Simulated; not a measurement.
A computed series for KNbO3: pressure series

Start from KNbO3 (space group P4mm, No. 99; a = 3.975 Å, c = 4.110 Å).

Cell and atoms are relaxed at each pressure.

All numbers come from r2SCAN (PAW; 500 eV plane waves; no spin-orbit coupling), earlier PAW set.

Candidates:
(a) pressure −2 GPa
(b) pressure 9 GPa
(c) pressure 18 GPa
(d) pressure 4.2 GPa
(e) pressure 45 GPa

Before the change:

- Band gap: 2.01 eV

**Question.** Order them by band gap, highest first.

**Answer.** (e) pressure 45 GPa (2.34 eV), (c) pressure 18 GPa (2.15 eV), (b) pressure 9 GPa (2.08 eV), (d) pressure 4.2 GPa (2.04 eV), (a) pressure −2 GPa (2.00 eV)

Load acts through the strain it causes; cell and atoms are relaxed under it. Stability against distortions was not tested. No other phases were tried under pressure. This is not the structure that KNbO3 has at room temperature and ambient pressure.
